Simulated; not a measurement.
CoPt: point defects

The reference is a 16-atom supercell of CoPt (space group P4/mmm, No. 123; a = 2.659 Å, c = 3.662 Å; ferromagnetic) at its relaxed geometry.

One neutral defect a cell, atoms relaxed at fixed cell.

Computed with PBEsol (plane waves to 420 eV, PAW, without spin-orbit coupling).

```csv
variant,largest displacement of a host atom from its site in the perfect cell,pressure
perfect supercell,–,0.0 GPa
"Pt interstitial (started 1.61 Å from the nearest host atom), symmetric start",0.80 Å,35.3 GPa
"Bi on a Pt site, symmetric start",0.08 Å,8.8 GPa
"Fe on a Co site, symmetric start",0.01 Å,1.2 GPa
```

The magnetic state is the one reached from the starting moments; the real material's order can differ, and small cells can't hold many antiferromagnetic ones. In so small a cell the defect repeats every few ångströms: this is an ordered compound, not a dilute defect. The defect started on the symmetric site and kept its symmetry, so it may sit on a saddle.

The program is a first-principles code.
